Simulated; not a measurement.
Related cells compared by their band gap.

Cell A: Si (Pm-3n), 46 atoms in the cell; this is a structure built by hand that this text hasn't matched to a measured one, k-point mesh 4×4×4 on the run's own vectors.
```xyz
46
Lattice="10.1859 0.0000 0.0000 0.0000 10.1859 0.0000 0.0000 0.0000 10.1859" Properties=species:S:1:pos:R:3 pbc="T T T"
Si     2.5465     0.0000     5.0929
Si     7.6394     0.0000     5.0929
Si     5.0929     2.5465     0.0000
Si     5.0929     7.6394     0.0000
Si     0.0000     5.0929     2.5465
Si     0.0000     5.0929     7.6394
Si     1.8717     1.8717     1.8717
Si     8.3142     8.3142     1.8717
Si     8.3142     1.8717     8.3142
Si     1.8717     8.3142     8.3142
Si     6.9647     6.9647     3.2212
Si     3.2212     3.2212     3.2212
Si     6.9647     3.2212     6.9647
Si     3.2212     6.9647     6.9647
Si     8.3142     8.3142     8.3142
Si     1.8717     1.8717     8.3142
Si     1.8717     8.3142     1.8717
Si     8.3142     1.8717     1.8717
Si     3.2212     3.2212     6.9647
Si     6.9647     6.9647     6.9647
Si     3.2212     6.9647     3.2212
Si     6.9647     3.2212     3.2212
Si     0.0000     3.1369     1.1928
Si     0.0000     7.0490     1.1928
Si     0.0000     3.1369     8.9931
Si     0.0000     7.0490     8.9931
Si     1.1928     0.0000     3.1369
Si     1.1928     0.0000     7.0490
Si     8.9931     0.0000     3.1369
Si     8.9931     0.0000     7.0490
Si     3.1369     1.1928     0.0000
Si     7.0490     1.1928     0.0000
Si     3.1369     8.9931     0.0000
Si     7.0490     8.9931     0.0000
Si     8.2298     5.0929     3.9002
Si     1.9560     5.0929     3.9002
Si     8.2298     5.0929     6.2857
Si     1.9560     5.0929     6.2857
Si     5.0929     6.2857     1.9560
Si     5.0929     6.2857     8.2298
Si     5.0929     3.9002     1.9560
Si     5.0929     3.9002     8.2298
Si     6.2857     8.2298     5.0929
Si     6.2857     1.9560     5.0929
Si     3.9002     8.2298     5.0929
Si     3.9002     1.9560     5.0929
```

Cell B: Si (I-43m), 23 atoms in the cell; this is a structure built by hand that this text hasn't matched to a measured one, k-point mesh 5×5×5 on the run's own vectors.
```xyz
23
Lattice="-5.0301 5.0301 5.0301 5.0301 -5.0301 5.0301 5.0301 5.0301 -5.0301" Properties=species:S:1:pos:R:3 pbc="T T T"
Si     3.6630     3.6630     6.3972
Si     5.8809     1.4420     4.1793
Si     1.4420     5.8809     4.1793
Si     4.1793     4.1793    -1.4420
Si    -3.6630     3.6630     3.6630
Si     4.1793     1.4420     5.8809
Si     4.1793     5.8809     1.4420
Si    -1.4420     4.1793     4.1793
Si     3.6630    -3.6630     3.6630
Si     5.8809     4.1793     1.4420
Si     1.4420     4.1793     5.8809
Si     4.1793    -1.4420     4.1793
Si     0.0000     0.0000     0.0000
Si     1.3671     1.3671     1.3671
Si     5.0301     0.0000     2.5151
Si     2.5151     5.0301     0.0000
Si     0.0000     2.5151     5.0301
Si     2.5151     0.0000     5.0301
Si     0.0000     5.0301     2.5151
Si     5.0301     2.5151     0.0000
Si     0.8508     3.5881     0.8508
Si     0.8508     0.8508     3.5881
Si     3.5881     0.8508     0.8508
```

Computed with an electronic-structure code (plane waves, PAW), the program's default PAW set, cutoff 420 eV, 500 eV for r2SCAN. The structures are at rest with r2SCAN; other levels are single points on them. HSE06 runs on coarser k-point meshes, its gaps mended by the r2SCAN difference between the two meshes. Neutral cells; Fermi-Dirac smearing of at most 0.05 eV in the solids, energies taken to zero width. The lattices are those relaxed with r2SCAN, so at other levels the solids can be strained, which adds to the spread. Larger cells are relaxed on a coarser mesh till forces fall under 0.03 eV/Å, which some starts already meet. The structures are the rest points that the relaxations reached, not proven lowest. A dispersion term ran beside these levels; it doesn't touch the electrons. Gaps are highest filled to lowest empty Kohn-Sham level on the run's k-point mesh, states of defects and surfaces included; edges off the mesh make the true gap smaller, and under 0.08 eV counts as none.

### Question
What does r2SCAN give for the band gap of each cell (eV)?

### Answer
| system | r2SCAN |
|---|---|
| A | 1.43 |
| B | 1.56 |

With r2SCAN the value of B exceeds that of A by 0.13 eV.

### Question
How do the other levels compare?

### Answer
```tsv
cell	HSE06
A	1.90
B	1.99
```

With HSE06 the value of B exceeds that of A by 0.09 eV.

The program is a code for electronic structure.
